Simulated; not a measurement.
Consider the following.

```
CELL_PARAMETERS angstrom
      3.17309     0.00000     0.00000
     -1.58655     2.74798     0.00000
      0.00000     0.00000    12.62556
ATOMIC_POSITIONS crystal
  S  0.33333 0.66667 0.12633
  W  0.00000 0.00000 0.25000
  S  0.33333 0.66667 0.37367
  S  0.66667 0.33333 0.62633
  W  0.00000 0.00000 0.75000
  S  0.66667 0.33333 0.87367
```

No spin polarisation.

Method: r2SCAN+rVV10, PAW, cutoff 500 eV, spin-orbit coupling left out, earlier PAW set. Γ-centred 12×12×3 mesh, Fermi–Dirac width 0.05 eV.

Q: Predict the gap character and band gap.

A: The gap character (in this cell's own zone, which can be folded) is indirect, Γ → K–Γ (47 % along) and the band gap comes out as 1.22 eV.

With W present, leaving out spin-orbit coupling can change the band edges. Stability against distortions was not tested. The cell was made from WS₂ (space group R3m, No. 160; layered, stacked along the Cartesian z axis) by this change: the layers are restacked (two layers a cell, second turned by 180° and not shifted, start P6_3/mmc; a/√3 is a third of the long diagonal of a hexagonal layer's cell, and shifts in brackets are in units of the in-plane vectors) and relaxed.
